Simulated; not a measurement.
Short convergence ladders for the (001) slab of Ag (cut from a parent of space group no. 225; 4 atoms in the cell)

```yaml
crystal:
  lattice:
    - [2.90653, 0.00000, 0.00000]
    - [-2.90653, 2.90653, 0.00000]
    - [0.00000, 0.00000, 20.16570]
  atoms:
    - { symbol: Ag, position: [0.00000, 0.00000, 0.44904] }
    - { symbol: Ag, position: [0.00000, 0.50000, 0.34712] }
    - { symbol: Ag, position: [0.00000, 0.00000, 0.65288] }
    - { symbol: Ag, position: [0.00000, 0.50000, 0.55096] }
```

Base method: PBE, PAW files (plane waves).

Base settings: basis.ecutwfc = 420 eV; kpoints.mp_grid.grid = 14 14 1; hamiltonian.xc = pbe; hamiltonian.pseudopotentials = {kind: paw} (the program's default PAW files); scf.occupations.method = fermi_dirac; scf.occupations.width = 0.1 eV.

The count of work is k-points × plane waves × bands × iterations; it is no time. Core times come from one kind of shared machine, to one figure; runs under 30 s give none.

**The plane-wave cutoff**

The mesh stays at the base's, so the ladder's end is converged at best in this setting alone.

Only quantities that move along the ladder and can be compared are tabulated.

| basis.ecutwfc | free energy less the last step's (meV/atom) | largest difference of a force vector from the last step's (eV/Å) | count of work / last |
|---|---|---|---|
| 210 eV | 5517.25 | 0.422 | 0.14 |
| 250 eV | 1013.05 | 0.155 | 0.18 |
| 295 eV | 108.85 | 0.003 | 0.20 |
| 355 eV | 4.96 | 0.003 | 0.27 |
| 420 eV | 2.18 | 0.001 | 0.35 |
| 505 eV | 0.39 | 0.000 | 0.47 |
| 630 eV | 0.12 | 0.000 | 0.64 |
| 840 eV | 0.00 | 0.000 | 1.0 |

Coarsest basis.ecutwfc that holds the free energy within 1 meV/atom of the last step, with all finer ones: 505 eV; the step before is off by 2.2 meV/atom.

Coarsest basis.ecutwfc that holds the forces within 0.005 eV/Å of the last step, with all finer ones: 295 eV, at 0.20 of the last step's count of work; the step before is off by 0.16 eV/Å.

**The depth of the relaxed slab**

On the (001) slab of Ag (cut from a parent of space group no. 225; 2 atoms in the cell), and deeper slabs.

In this ladder: relax = atoms; relax.f_tol = 0.02 eV/Å.

Surface energy = (E_slab − N e_bulk)/2A, with e_bulk from the bulk crystal on its finest mesh (560 k-points); errors per atom of slab and bulk, whose meshes differ, grow with N. The in-plane lattice is held at constants not relaxed in PBE, so relaxing the atoms can also release strain in every layer, which lowers the surface energy steadily with N and is no property of the surface.

The mesh stays at the base's, so the ladder's end is converged at best in this setting alone.

Only quantities that move along the ladder and can be compared are tabulated.

| atoms | surface energy (J/m²) | relaxation steps | core time / last (rough) |
|---|---|---|---|
| 2 | 0.843 | 2 | – |
| 6 | 0.806 | 3 | 0.4 |
| 8 | 0.800 | 3 | 0.7 |
| 10 | 0.795 | 3 | 1 |

State of the surface energy at the end of the ladder: still drifting one way, by 0.011 J/m² over the last two steps, so the last step is no safe reference.

On the base run: the starting cell has typed, rounded lattice constants, without a prior relaxation at this level. The slab is cut from that crystal, and its faces are unrelaxed. Its lattice was rescaled by up to half a per cent.

Keys are those of the program.
